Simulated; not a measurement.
Band offsets of AlAs less GaAs at a (11-20) junction, both in the wurtzite type (GaAs and AlAs held in this type, which need not be the stable form) on the lattice of GaAs, plain interfaces, from a 7/7 superlattice relaxed at PBE. Every level ran on that geometry; hybrids on coarser meshes.

Levels used, each named beside its values: PBE (plane waves to 420 eV, PAW); HSE06 (plane waves to 420 eV, PAW). Geometries and values that name no level are of the first. Spin–orbit coupling is left out; PBE gaps are too small against experiment. Its k-point mesh 5×5×1, Fermi–Dirac width 0.01 eV. HSE06 ran on meshes of its own (3×3×5, 3×3×1); its edges and gaps are taken over the mesh and over extra points off it, mostly where PBE has its edges.

| level | valence offset (eV) | conduction offset (eV) | alignment |
|---|---|---|---|
| PBE | -0.42 | – | – |
| HSE06 edges, PBE line-up | (withheld) | (withheld) | (withheld) |
| HSE06 | (withheld) | (withheld) | – |

### Question
What belongs in the gaps?

### Answer

- HSE06 edges, PBE line-up, valence offset (eV): -0.46
- HSE06 edges, PBE line-up, conduction offset (eV): +0.86
- HSE06 edges, PBE line-up, alignment: type I
- HSE06, valence offset (eV): -0.47
- HSE06, conduction offset (eV): +0.85

Against the last row, PBE's valence offset differs by +0.05 eV (PBE less that row).
